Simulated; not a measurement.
# A computed series for hypothetical P3_121 InSb: response to strain

The reference is InSb (space group P3_121, No. 152; a = 4.587 Å, c = 10.023 Å; a hypothetical phase, not in the database extracts checked). Axes: x lies along a and z along c of the hexagonal cell.

Strains are applied to the cell and any free atomic positions relax; under biaxial strain the out-of-plane vector relaxes too; under stress the whole cell relaxes.

Computed with PBEsol (PAW; 420 eV plane waves; scalar-relativistic without spin-orbit coupling).

Notes on the quantities. energy relative to the base: free energy F; pressure: mean of the normal stresses, compression positive.

| variant | volume per atom | energy relative to the base | pressure | space group |
|---|---|---|---|---|
| base | 30.44 Å³ | 0 meV/atom | 0.0 GPa | P3_121 (No. 152) |
| biaxial strain +1.11 %, plane normal [001], relaxed out of plane | 30.93 Å³ | – | -0.3 GPa | P3_121 (No. 152) |
| isotropic strain +0.54 % | 30.93 Å³ | +0.5 meV/atom | -0.4 GPa | P3_121 (No. 152) |
| isotropic strain +0.66 % | 31.04 Å³ | +0.8 meV/atom | -0.5 GPa | P3_121 (No. 152) |
| uniaxial strain ε_zz = −4.38 % | 29.10 Å³ | +9.3 meV/atom | 1.1 GPa | P3_121 (No. 152) |
| uniaxial stress, 3 GPa tension along x | 31.64 Å³ | +21 meV/atom | – | C222 (No. 21) |

Without a gap, meshes like the base's 12×12×5 leave anisotropic stresses uncertain by several tenths of a GPa, and small strain energies with them. Stability under load was not tested beyond the relaxation. All final runs are without spin polarisation.
